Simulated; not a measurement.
A 32-atom cell of S on the Cu site in fcc Cu, charge 0, off equilibrium (a step of a relaxation). Level of theory: PBE, PAW (plane waves to 420 eV). 6×6×6 shifted k-points, no spin polarisation. The relaxation began from host sites. No random moves were made, so the site's symmetry is held.

```
32
Lattice="7.260 0.000 0.000 0.000 7.260 0.000 0.000 0.000 7.260" Properties=species:S:1:pos:R:3 pbc="T T T"
S      0.000     0.000     0.000
Cu     0.000     1.815     1.815
Cu     1.815     0.000     1.815
Cu     1.815     1.815     0.000
Cu     0.000     0.000     3.630
Cu     0.000     1.815     5.445
Cu     1.815     0.000     5.445
Cu     1.815     1.815     3.630
Cu     0.000     3.630     0.000
Cu     0.000     5.445     1.815
Cu     1.815     3.630     1.815
Cu     1.815     5.445     0.000
Cu     0.000     3.630     3.630
Cu     0.000     5.445     5.445
Cu     1.815     3.630     5.445
Cu     1.815     5.445     3.630
Cu     3.630     0.000     0.000
Cu     3.630     1.815     1.815
Cu     5.445     0.000     1.815
Cu     5.445     1.815     0.000
Cu     3.630     0.000     3.630
Cu     3.630     1.815     5.445
Cu     5.445     0.000     5.445
Cu     5.445     1.815     3.630
Cu     3.630     3.630     0.000
Cu     3.630     5.445     1.815
Cu     5.445     3.630     1.815
Cu     5.445     5.445     0.000
Cu     3.630     3.630     3.630
Cu     3.630     5.445     5.445
Cu     5.445     3.630     5.445
Cu     5.445     5.445     3.630
```

Task: Which atoms (counted from 1) feel the largest forces, and how much energy is released by the end of this relaxation?

Result: 
| atom | Fx | Fy | Fz | size (eV/Å) |
|---|---|---|---|---|
| Cu2 | 0.00 | 0.16 | 0.16 | 0.23 |
| Cu3 | 0.16 | 0.00 | 0.16 | 0.23 |
| Cu4 | 0.16 | 0.16 | 0.00 | 0.23 |
| Cu6 | 0.00 | 0.16 | -0.16 | 0.23 |
| Cu7 | 0.16 | 0.00 | -0.16 | 0.23 |
| Cu14 | 0.00 | -0.16 | -0.16 | 0.23 |
| Cu12 | 0.16 | -0.16 | 0.00 | 0.23 |
| Cu10 | 0.00 | -0.16 | 0.16 | 0.23 |
| Cu28 | -0.16 | -0.16 | 0.00 | 0.23 |
| Cu23 | -0.16 | 0.00 | -0.16 | 0.23 |
| Cu19 | -0.16 | 0.00 | 0.16 | 0.23 |
| Cu20 | -0.16 | 0.16 | 0.00 | 0.23 |
Relaxation lowers the energy by 0.037 eV.
